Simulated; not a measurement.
The reference is TiC in the rock salt structure (space group Fm-3m, No. 225; a = 4.3331 Å; relaxed with 0.1 eV smearing). Axes: x, y, z lie along the cube axes.

Calculations: Kohn–Sham DFT with the PBE functional, run with PAW and 420 eV plane waves, no SOC.

The change: uniaxial strain ε_yy = +5.21 %, all other strain components held at zero, atoms relaxed at fixed cell.

Problem. Predict the stress tensor and what it implies for the stiffness.

Solution. Stress of the strained cell less that of the base (GPa, compression positive):
```
   -5.7     0.0     0.0
    0.0   -19.8     0.0
    0.0     0.0    -5.7
```

Then −Δσ_ii/ε with ε = 0.0521 gives secant stiffness values (nonlinear terms included at this strain): C22 ≈ 379 GPa, C12 ≈ 110 GPa and C23 ≈ 110 GPa.

As a check, the harmonic strain energy −½ V₀ Δσ:ε is 33 meV/atom; the computed energy rise is 36 meV/atom.

No phonon test of stability was made. All final runs are without spin polarisation.
